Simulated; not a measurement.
N_O in monoclinic HfO2 (start: the O(2,4-fold) site; 96-site cell, 2×2×2 shifted sampling). Computed with PBE, PAW (plane waves to 420 eV). Total energies of the localised charge states, counted from that of charge +1, and their image corrections (point charge with alignment); the host's valence-band maximum lies at 13.691 eV on the cells' energy zero and its gap is 4.04 eV.

```csv
charge,moment (μB),E − E(first) (eV),correction (eV)
+1,not spin-polarised,0.000,0.071
0,1.0,14.113,0.000
−1,not spin-polarised,28.164,0.087
```

### Question
Derive the transition levels above the valence-band maximum and say which of them are thermodynamic.

### Answer
A level is the Fermi energy at which two charges have equal formation energy: ε(q/q′) = [E(q′) + corr(q′) − E(q) − corr(q)] / (q − q′) − E_VBM.
ε(+1/0) = [(14.113 + 0.000) − (0.000 + 0.071)] / 1 − 13.691 = 0.35 eV
ε(0/−1) = [(28.164 + 0.087) − (14.113 + 0.000)] / 1 − 13.691 = 0.45 eV
Thermodynamic levels at least 0.1 eV inside the gap: (+1/0) at 0.35 eV; (0/−1) at 0.45 eV. They hold to tenths of an eV in this cell. The neutral charge's window between them is no wider than that, so these numbers make both levels thermodynamic but don't rule out a direct step from +1 to −1. Only the charges listed were compared. Flagged in the runs: a host whose relaxation on this sampling wasn't shown to rest.
